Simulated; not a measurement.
## Band gap (eV) in related cells

Cell A: CsCl (CsCl type, Pm-3m), 2 atoms in the cell, k-point mesh 8×8×8 on the run's own vectors. Conventional cell: a = 4.203 Å, b = 4.203 Å, c = 4.203 Å, α = 90.00°, β = 90.00°, γ = 90.00°.

Cell B: CsBr (CsCl type, Pm-3m), 2 atoms in the cell, k-point mesh 8×8×8 on the run's own vectors. Conventional cell: a = b = c = 4.3865 Å, α = β = γ = 90.00°.

Cell C: CsI (CsCl type, Pm-3m), 2 atoms in the cell, k-point mesh 8×8×8 on the run's own vectors. Conventional cell: a = 4.665 Å, b = 4.665 Å, c = 4.665 Å, α = 90.00°, β = 90.00°, γ = 90.00°.

All numbers come from an electronic-structure code, plane waves with PAW, the program's default PAW set, cutoff 420 eV, 500 eV for r2SCAN. The structures are at rest with PBE; other levels are single points on them. Neutral cells; Fermi-Dirac smearing of at most 0.05 eV in the solids, energies taken to zero width. The lattices are those relaxed with PBE, so at other levels the solids can be strained, which adds to the spread. Spin-orbit coupling is left out. A dispersion term ran beside these levels; it doesn't touch the electrons. Gaps are highest filled to lowest empty Kohn-Sham level on the run's k-point mesh, states of defects and surfaces included; edges off the mesh make the true gap smaller, and under 0.08 eV counts as none.

```
system              PBE           r2SCAN
------  ---------------  ---------------
A         5.02 (direct)    5.79 (direct)
B       4.26 (indirect)    5.01 (direct)
C       3.69 (indirect)  4.39 (indirect)
```

With PBE the value is lowest for C and highest for A. With r2SCAN the value is lowest for C and highest for A.
